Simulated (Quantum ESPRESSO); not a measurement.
# Quantum ESPRESSO run on Sn2S3O12 (R-3c, 34 atoms in the cell): self-consistent single point

Computed with LDA (PZ), GBRV 1.5 ultrasoft (LDA) pseudopotentials (plane waves; Quantum ESPRESSO).

Input:

```fortran
&control
  calculation = 'scf',
  outdir = './work',
  pseudo_dir = './',
  tprnfor = .true.,
  tstress = .true.,
/
&system
  ibrav = 0,
  nat = 34,
  ntyp = 3,
  ecutwfc = 40,
  ecutrho = 200,
  occupations = 'smearing',
  smearing = 'cold',
  degauss = 0.0036749,
/
&electrons
  conv_thr = 1.0d-9,
  mixing_beta = 0.3,
/
ATOMIC_SPECIES
Sn   118.7100  sn_lda_v1.4.uspp.F.UPF
S     32.0600  s_lda_v1.4.uspp.F.UPF
O     15.9990  o_lda_v1.2.uspp.F.UPF
ATOMIC_POSITIONS alat
Sn    0.0000000000    0.0000000000    0.3432502861
Sn    0.0000000000    0.0000000000    2.1062629237
Sn    0.0000000000    0.0000000000    0.8815063188
Sn    0.0000000000    0.0000000000    1.5680068910
S    -0.1479746646    0.3210395692    1.0206305041
S     0.1479746646   -0.3210395692    1.4288827057
S    -0.2040410903   -0.2886696033    1.0206305041
S     0.2040410903    0.2886696033    1.4288827057
S     0.3520157549   -0.0323699660    1.0206305041
S    -0.3520157549    0.0323699660    1.4288827057
O    -0.0790634850    0.1736376531    1.0295140720
O     0.0790634850   -0.1736376531    1.4199991378
O    -0.1108428761   -0.1552898131    1.0295140720
O     0.1108428761    0.1552898131    1.4199991378
O     0.1899063611   -0.0183478400    1.0295140720
O    -0.1899063611    0.0183478400    1.4199991378
O    -0.3100840584    0.3070174433    1.0117469362
O     0.3100840584   -0.3070174433    1.4377662736
O     0.4209269345    0.1150319502    1.0117469362
O    -0.4209269345   -0.1150319502    1.4377662736
O    -0.1108428761   -0.4220493935    1.0117469362
O     0.1108428761    0.4220493935    1.4377662736
O    -0.2936543732   -0.2896510799    1.1552230899
O     0.2936543732    0.2896510799    1.2942901199
O     0.3976723800   -0.1094866071    1.1552230899
O    -0.3976723800    0.1094866071    1.2942901199
O    -0.1040180069    0.3991376871    1.1552230899
O     0.1040180069   -0.3991376871    1.2942901199
O    -0.1040180069    0.1782015195    1.7025423215
O     0.1040180069   -0.1782015195    0.7469708883
O     0.2063360463    0.0009814767    1.7025423215
O    -0.2063360463   -0.0009814767    0.7469708883
O    -0.1023180394   -0.1791829961    1.7025423215
O     0.1023180394    0.1791829961    0.7469708883
K_POINTS automatic
3 3 3  0 0 0
CELL_PARAMETERS angstrom
   4.6057840298     2.6591506494     7.5214300000
  -4.6057840298     2.6591506494     7.5214300000
   0.0000000000    -5.3183012989     7.5214300000
```

Log, with long lists cut:

```
     Message from routine setup:
     using ibrav=0 with symmetry is DISCOURAGED, use correct ibrav instead
     G-vector sticks info
     --------------------
     sticks:   dense  smooth     PW     G-vecs:    dense   smooth      PW
     Sum        4177    3343    913               178119   127557   18149

     bravais-lattice index     =            0
     lattice parameter (alat)  =      17.4077  a.u.
     unit-cell volume          =    3729.8793 (a.u.)^3
     number of atoms/cell      =           34
     number of atomic types    =            3
     number of electrons       =       236.00
     number of Kohn-Sham states=          142
     kinetic-energy cutoff     =      40.0000  Ry
     charge density cutoff     =     200.0000  Ry
     scf convergence threshold =      1.0E-09
     mixing beta               =       0.3000
     number of iterations used =            8  plain     mixing
     Exchange-correlation= SLA  PZ   NOGX NOGC
                           (   1   1   0   0   0   0   0)

     crystal axes: (cart. coord. in units of alat)
               a(1) = (   0.499990   0.288670   0.816504 )
               a(2) = (  -0.499990   0.288670   0.816504 )
               a(3) = (   0.000000  -0.577339   0.816504 )

     reciprocal axes: (cart. coord. in units 2 pi/alat)
               b(1) = (  1.000019  0.577361  0.408244 )
               b(2) = ( -1.000019  0.577361  0.408244 )
               b(3) = (  0.000000 -1.154723  0.408244 )

     ./sn_lda_v1.4.uspp.F.UPF
     Pseudo is Ultrasoft + core correction, Zval = 14.0
     Using radial grid of  891 points,  6 beta functions with:
     Q(r) pseudized with  8 coefficients,  rinner =    1.350   1.350   1.350
                                                       1.350   1.350

     ./s_lda_v1.4.uspp.F.UPF
     Pseudo is Ultrasoft + core correction, Zval =  6.0
     Using radial grid of  907 points,  6 beta functions with:
     Q(r) pseudized with  8 coefficients,  rinner =    1.300   1.300   1.300
                                                       1.300   1.300

     ./o_lda_v1.2.uspp.F.UPF
     Pseudo is Ultrasoft + core correction, Zval =  6.0
     Using radial grid of  737 points,  5 beta functions with:
     Q(r) pseudized with  8 coefficients,  rinner =    0.900   0.900   0.900
                                                       0.900   0.900

     atomic species   valence    mass     pseudopotential
     Sn               14.00   118.71000     Sn( 1.00)
     S                 6.00    32.06000     S ( 1.00)
     O                 6.00    15.99900     O ( 1.00)

     12 Sym. Ops., with inversion, found ( 6 have fractional translation)

   Cartesian axes

     site n.     atom                  positions (alat units)
         1        Sn     tau(   1) = (   0.0000000   0.0000000   0.3432503  )
         2        Sn     tau(   2) = (   0.0000000   0.0000000   2.1062629  )
         3        Sn     tau(   3) = (   0.0000000   0.0000000   0.8815063  )
         4        Sn     tau(   4) = (   0.0000000   0.0000000   1.5680069  )
         5        S      tau(   5) = (  -0.1479747   0.3210396   1.0206305  )
         6        S      tau(   6) = (   0.1479747  -0.3210396   1.4288827  )
   [... 23 lines left out ...]
        30        O      tau(  30) = (   0.1040180  -0.1782015   0.7469709  )
        31        O      tau(  31) = (   0.2063360   0.0009815   1.7025423  )
        32        O      tau(  32) = (  -0.2063360  -0.0009815   0.7469709  )
        33        O      tau(  33) = (  -0.1023180  -0.1791830   1.7025423  )
        34        O      tau(  34) = (   0.1023180   0.1791830   0.7469709  )

     number of k points=     6  Marzari-Vanderbilt smearing, width (Ry)=  0.0037
                       cart. coord. in units 2pi/alat
        k(    1) = (   0.0000000   0.0000000   0.0000000), wk =   0.0740741
        k(    2) = (   0.0000000  -0.3849076   0.1360815), wk =   0.4444444
        k(    3) = (  -0.3333397  -0.1924538   0.2721629), wk =   0.4444444
        k(    4) = (  -0.3333397   0.5773613   0.0000000), wk =   0.4444444
        k(    5) = (   0.0000000   0.0000000   0.4082444), wk =   0.1481481
        k(    6) = (   0.0000000   0.7698151   0.1360815), wk =   0.4444444

     Dense  grid:   178119 G-vectors     FFT dimensions: (  80,  80,  80)

     Smooth grid:   127557 G-vectors     FFT dimensions: (  72,  72,  72)

     Initial potential from superposition of free atoms

     starting charge     231.9996, renormalised to     236.0000

     Self-consistent Calculation

     iteration #  1     ecut=    40.00 Ry     beta= 0.30
     Davidson diagonalization with overlap
     ethr =  1.00E-02,  avg # of iterations =  5.5

     total energy              =   -1553.03729207 Ry
     estimated scf accuracy    <       7.76971377 Ry

     iteration #  2     ecut=    40.00 Ry     beta= 0.30
     Davidson diagonalization with overlap
     ethr =  3.29E-03,  avg # of iterations =  2.0

     total energy              =   -1554.51752932 Ry
     estimated scf accuracy    <       0.39233492 Ry

     iteration #  3     ecut=    40.00 Ry     beta= 0.30
     Davidson diagonalization with overlap
     ethr =  1.66E-04,  avg # of iterations = 16.8

     total energy              =   -1554.62937093 Ry
     estimated scf accuracy    <       0.13955983 Ry

   [... 11 blocks of this kind left out ...]

     iteration # 15     ecut=    40.00 Ry     beta= 0.30
     Davidson diagonalization with overlap
     ethr =  9.83E-13,  avg # of iterations =  5.3

     total energy              =   -1554.65099370 Ry
     estimated scf accuracy    <          7.3E-09 Ry

     iteration # 16     ecut=    40.00 Ry     beta= 0.30
     Davidson diagonalization with overlap
     ethr =  9.83E-13,  avg # of iterations =  2.3

     End of self-consistent calculation

          k = 0.0000 0.0000 0.0000 ( 16049 PWs)   bands (ev):

   -20.9467 -20.8980 -20.8980 -20.8898 -20.8898 -20.8659 -18.3594 -18.3594
   -18.3553 -18.3553 -18.3027 -18.3027 -18.1796 -18.1796 -18.0568 -18.0567
   -18.0564 -18.0555 -18.0457 -18.0457 -18.0440 -18.0440 -18.0436 -18.0436
   [... 15 lines left out ...]

          k = 0.0000-0.3849 0.1361 ( 15973 PWs)   bands (ev):

   -20.9309 -20.9064 -20.8982 -20.8919 -20.8856 -20.8759 -18.3592 -18.3578
   -18.3548 -18.3261 -18.2961 -18.2828 -18.2267 -18.2048 -18.0568 -18.0567
   -18.0562 -18.0557 -18.0454 -18.0447 -18.0441 -18.0439 -18.0439 -18.0436
   [... 15 lines left out ...]

   [... 4 blocks of this kind left out ...]

     the Fermi energy is     3.3001 ev

!    total energy              =   -1554.65099370 Ry
     estimated scf accuracy    <          2.3E-10 Ry
     smearing contrib. (-TS)   =       0.00054392 Ry
     internal energy E=F+TS    =   -1554.65153762 Ry

     The total energy is F=E-TS. E is the sum of the following terms:
     one-electron contribution =    -970.78943148 Ry
     hartree contribution      =     599.00312123 Ry
     xc contribution           =    -394.12405647 Ry
     ewald contribution        =    -788.74117089 Ry

     convergence has been achieved in  16 iterations

     Forces acting on atoms (cartesian axes, Ry/au):

     atom    1 type  1   force =     0.00000000    0.00000000    0.00091643
     atom    2 type  1   force =     0.00000000   -0.00000000   -0.00091643
     atom    3 type  1   force =    -0.00000000    0.00000000   -0.00091643
     atom    4 type  1   force =     0.00000000   -0.00000000    0.00091643
     atom    5 type  2   force =    -0.00076272   -0.00132106   -0.00000000
     atom    6 type  2   force =     0.00076272    0.00132106    0.00000000
   [... 23 lines left out ...]
     atom   30 type  3   force =     0.00311160   -0.00427304   -0.01372082
     atom   31 type  3   force =     0.00525636    0.00055820    0.01372082
     atom   32 type  3   force =    -0.00525636   -0.00055820   -0.01372082
     atom   33 type  3   force =    -0.00214476   -0.00483125    0.01372082
     atom   34 type  3   force =     0.00214476    0.00483125   -0.01372082

     Total force =     0.076783     Total SCF correction =     0.000054

          total   stress  (Ry/bohr**3)                   (kbar)     P=      -54.59
  -0.00037666   0.00000000  -0.00000000          -55.41        0.00       -0.00
   0.00000000  -0.00037666  -0.00000000            0.00      -55.41       -0.00
   0.00000000  -0.00000000  -0.00035994            0.00       -0.00      -52.95

   JOB DONE.
```

The run converged in 16 iterations.

The starting cell comes from a database of computed structures (which also holds hypothetical and non-ambient phases and stackings), without a prior relaxation at this level. Its lattice was rescaled by a random factor within 2.5 % of one. With a pressure of about -5 GPa the cell is away from its equilibrium volume at this level. The run gives no clean gap (levels at the Fermi energy touch, overlap or are partly filled at this smearing), which alone does not show that the compound is a metal. Symmetry makes all Sn atoms equivalent, formally Sn(III) with one 5s electron each, and the run is not spin-polarised: neither magnetic moments nor a split into Sn(II) and Sn(IV) was tried, and either could lower the energy and open a gap.

Cost on one core of a shared machine: roughly 20 min.
